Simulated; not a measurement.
Start of a relaxation of C54 TiSi2 (1 0 0) on germanium (0 0 1), Ga on 1 of 2 substrate sites at each interface (film strained to the substrate, started from cuts of the bulks and a machine-learned relaxation), prepared with a machine-learned potential:

```xyz
48
Lattice="5.7600 0.0000 -0.0019 0.0000 5.7600 0.0108 1.1901 1.2558 28.6031" Properties=species:S:1:pos:R:3 pbc="T T T"
Ge     5.8393     5.7765     2.3888
Ge     3.1379     3.0936     2.4496
Ga     1.6761     1.4989     1.2359
Ge     3.9842     4.9562     0.9393
Ge     2.9315     5.8128     5.2505
Ge     5.8502     2.9111     5.3623
Ge     4.4734     1.5030     3.8788
Ge     1.4946     4.3236     3.8594
Ge     5.7547     5.7599     8.1998
Ge     2.9015     2.9035     8.2010
Ge     1.4975     1.4129     6.7707
Ge     4.3167     4.3463     6.7262
Ge     2.8848     5.7739    11.1012
Ge     5.8182     2.8496    11.0842
Ge     4.3302     1.4476     9.6450
Ge     1.4509     4.3343     9.6462
Ge     5.8192     5.7596    13.9689
Ge     3.0446     2.8911    13.9759
Ge     1.5116     1.4727    12.5813
Ge     4.3938     4.3376    12.4906
Ga     2.5551     6.2729    16.8835
Ge     5.9353     3.0440    16.6924
Ge     4.4457     1.4241    15.4939
Ge     1.6918     4.4688    15.3494
Si     3.1073     2.8873    19.8379
Si     1.2394     4.9236    20.2422
Si     4.3700     4.6464    21.3787
Si     6.3512     2.8498    21.2073
Si     6.1600     5.8467    22.5810
Si     4.4390     1.9605    22.5564
Si     1.2933     1.7689    18.6488
Si     3.2871     5.3509    19.0832
Si     3.3291     2.8932    25.1672
Si     1.5219     4.6987    25.1163
Si     4.0916     4.9196    26.2211
Si     5.9953     2.9754    26.5816
Si     6.1375     5.3970    27.4412
Si     4.1618     1.8846    27.7634
Si     1.4702     1.9024    23.8757
Si     3.2862     5.9249    23.8712
Ti     5.1391     0.9648    20.1188
Ti     2.4289     1.0029    21.3737
Ti     2.3775     3.8818    22.6416
Ti     5.2543     3.7439    18.9705
Ti     5.2646     6.8007    25.1548
Ti     2.2360     6.7624    26.3767
Ti     2.3615     3.8020    27.5344
Ti     5.2506     3.9019    23.9150
```

Method: PBE (plane waves to 420 eV, PAW). Spin–orbit coupling is left out; the runs are not spin-polarised. Its k-point mesh 5×5×1, Fermi–Dirac width 0.05 eV.

Held fixed: cell quantities a, b, gamma; free forces relaxed under 0.04 eV/Å.

Task: What does it relax into, and how much energy is released?

Result: The energy falls by 3.502 eV, and the end has space group P1.

```xyz
48
Lattice="5.7536 -0.0061 -0.2712 -0.0067 5.7536 -0.2709 -0.1504 -0.1440 27.3756" Properties=species:S:1:pos:R:3 pbc="T T T"
Ge     4.8058     5.6817     1.6823
Ge     1.9205     2.7306     1.6551
Ga     0.5107     0.7774     0.3663
Ge     3.4534     4.3912     0.0162
Ge     2.0447     5.7526     4.5236
Ge     4.9389     2.8962     4.5912
Ge     3.3920     1.4682     3.2671
Ge     0.5693     4.1838     3.2306
Ge     5.0613     5.9160     7.3176
Ge     2.1933     3.0128     7.5478
Ge     0.6833     1.4915     6.2604
Ge     3.5661     4.4237     5.9997
Ge     2.3195     6.0086    10.3078
Ge     5.2120     3.1907    10.3104
Ge     3.6975     1.6658     9.0313
Ge     0.8207     4.5265     8.9819
Ge     5.2986     6.2618    13.0403
Ge     2.4878     3.2219    13.3426
Ge     0.9603     1.7915    11.9824
Ge     3.8301     4.6655    11.7822
Ga     2.7071     5.8589    16.2396
Ge     5.6628     3.7234    16.2445
Ge     3.9861     1.9280    14.9230
Ge     1.0928     4.8451    14.6135
Si     2.3868     1.0854    19.0088
Si     0.3512     2.9267    19.1424
Si     3.3631     3.0465    20.0939
Si     5.2337     1.0521    20.0993
Si     5.3197     4.0394    21.1669
Si     3.3930     0.1815    21.4293
Si     0.3626     0.3068    17.9578
Si     2.1736     3.6049    17.7199
Si     2.5281     1.2257    23.8626
Si     0.6576     3.2209    23.8568
Si     3.4993     3.1991    24.8213
Si     5.5487     1.3696    24.9385
Si     5.4447     3.9962    25.9992
Si     3.6347     0.7025    26.2421
Si     0.5745     0.2423    22.8013
Si     2.5001     4.0999    22.5161
Ti     4.2324    -0.8902    18.8706
Ti     1.4242    -0.8098    20.3042
Ti     1.4814     2.1085    21.4521
Ti     4.2059     2.0033    17.5742
Ti     4.4713     5.1181    23.6506
Ti     1.6457     5.1670    25.0875
Ti     1.7374     2.4166    26.3744
Ti     4.4143     2.1617    22.5054
```
